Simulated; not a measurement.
This concerns the strain energy of SiC, cell A over cell B. The value is E(A) − E(B), in meV per atom.

A: SiC (2H, wurtzite, P6₃mc), 4 atoms in the cell, strained: lattice held at the given values, k-point mesh 12×12×6 on the run's own vectors.
```yaml
crystal:
  lattice:
    - [2.95057, 0.00000, 0.00000]
    - [-1.47528, 2.55527, 0.00000]
    - [0.00000, 0.00000, 5.14616]
  atoms:
    - { symbol: Si, position: [0.33333, 0.66667, 0.50328] }
    - { symbol: Si, position: [0.66667, 0.33333, 0.00328] }
    - { symbol: C, position: [0.33333, 0.66667, 0.87172] }
    - { symbol: C, position: [0.66667, 0.33333, 0.37172] }
```

B: SiC (2H, wurtzite, P6₃mc), 4 atoms in the cell, strained: lattice held at the given values, k-point mesh 11×11×6 on the run's own vectors.
```
CELL_PARAMETERS angstrom
      3.07351     0.00000     0.00000
     -1.53676     2.66174     0.00000
      0.00000     0.00000     5.04525
ATOMIC_POSITIONS crystal
  Si 0.33333 0.66667 0.49960
  Si 0.66667 0.33333 0.99960
  C  0.33333 0.66667 0.87540
  C  0.66667 0.33333 0.37540
```

Plane-wave PAW calculations with the program, its default PAW set, cutoff 420 eV, 500 eV for r2SCAN. The structures are at rest with PBE, within the held lattices; other levels are single points on them. HSE06 runs on coarser k-point meshes, mended by the PBE difference between the two meshes. Neutral cells; Fermi-Dirac smearing of at most 0.05 eV in the solids, energies taken to zero width. The lattices are those relaxed with PBE or held as stated, so at other levels the solids can be strained, which adds to the spread. A dispersion term (D3(BJ), or D4 for r2SCAN) was computed beside these levels and is taken off wherever the name lacks it. Static lattices, no vibrational contributions. No phonons were computed, so the higher form may be unstable once its symmetry is let go.

Problem. Predict the value from PBE.

Solution. 87 meV/atom for A less B, so SiC (2H, wurtzite, P6₃mc) (B) lies lower.

Problem. List the value at the remaining levels and say how far they part.

Solution. 
```csv
Functional,value (meV/atom),less PBE
r2SCAN,76,-11
HSE06,72,-15
```

The levels span 15 meV/atom, from HSE06 (72) to PBE (87).
